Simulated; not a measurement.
An input (r2SCAN (plane waves to 500 eV, PAW, spin-orbit coupling left out)):

Input:
```yaml
crystal:
  lattice:
    - [3.6415774895, 0, 0]
    - [-1.8207887448, 3.1536986158, 0]
    - [0, 0, 9.1410251348]
  atoms:
    - { symbol: P, position: [0.3333333333, 0.6666666667, 0.6647966379] }
    - { symbol: P, position: [0.6666666667, 0.3333333333, 0.3352033621] }
    - { symbol: As, position: [0, 0, 0] }
    - { symbol: Ga, position: [0, 0, 0.5] }
    - { symbol: Ga, position: [0.3333333333, 0.6666666667, 0.1848908408] }
    - { symbol: Ga, position: [0.6666666667, 0.3333333333, 0.8151091592] }
basis: { ecutwfc: 500, ecutrho_ratio: 4, xc_grid: 4, fft_grid_basis: typed }
kpoints: { mp_grid: { grid: [15, 15, 5] } }
hamiltonian:
  xc: r2scan
  dispersion: none
  pseudopotentials: { kind: paw }
scf: { occupations: { method: fermi_dirac, width: 0.05 }, convergence: { dr2_threshold: 0.0000000006 } }
output: { forces: true, stress: true }
checkpoint: { write: state.ck, write_every: 1000 }
```

Question: Which symmetry and how many k-points will the program report, and about how many plane waves at Γ?

Answer: Space group P-3m1 (ITA 164) with 12 operations, k-points 119 of 1125, and 2685 plane waves at Γ.

Each cell is one ordered arrangement of few atoms, which overstates ordering effects compared with a random alloy. Stability against distortions was not tested. The final runs are not spin-polarised. The cell is hypothetical: it was made from GaAs in the rock-salt structure, not the zinc blende that GaAs takes at ambient pressure, by this change: x(P) = 0.667, 6 atoms, P-3m1.
